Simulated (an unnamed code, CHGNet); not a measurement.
For antifluorite Li2Se, the machine-learned potential CHGNet-r²SCAN (trained on r²SCAN data) gives:

- lattice parameter a: 5.952 Å
- elastic constant C11: 30.8 GPa
- elastic constant C44: 9.8 GPa
- polycrystal shear modulus: 9.5 GPa
- enthalpy of formation: -1.423 eV/atom

Question: What does HSE06 in the unnamed code (PAW) give for the same quantities?

Answer: 
- lattice constant a: 5.969 Å (rises by 0.3 %)
- elastic constant C11: 70.7 GPa (increases by 130 %)
- elastic constant C44: 29.6 GPa (increases by 200 %)
- Voigt–Reuss–Hill shear modulus: 28.2 GPa (grows by 200 %)
- formation enthalpy: -1.389 eV/atom (moves by +0.034 eV/atom)

For comparison: lattice constant a 6.002 Å (measured, temperature not stated, no zero-point or thermal correction; as tabulated in Syrotyuk et al. (2015), arXiv:1510.06546); formation enthalpy -1.45 eV/atom (measured, 298 K, no zero-point or thermal correction; as tabulated in Zhang et al. (2018), doi:10.1038/s41524-018-0065-z).

Changes are worked out from the printed values.

Unless a cell is named, each level is at its own relaxed cell (CHGNet-r²SCAN 17.57, HSE06 17.72 Å³/atom).

Caveats: hybrids on metals are sensitive to the k mesh and can open a false gap (HSE06). The unnamed code's density-functional and Hartree–Fock values are scalar-relativistic unless marked +SOC, with PAW data made under PBE.

The unnamed code is a first-principles code.
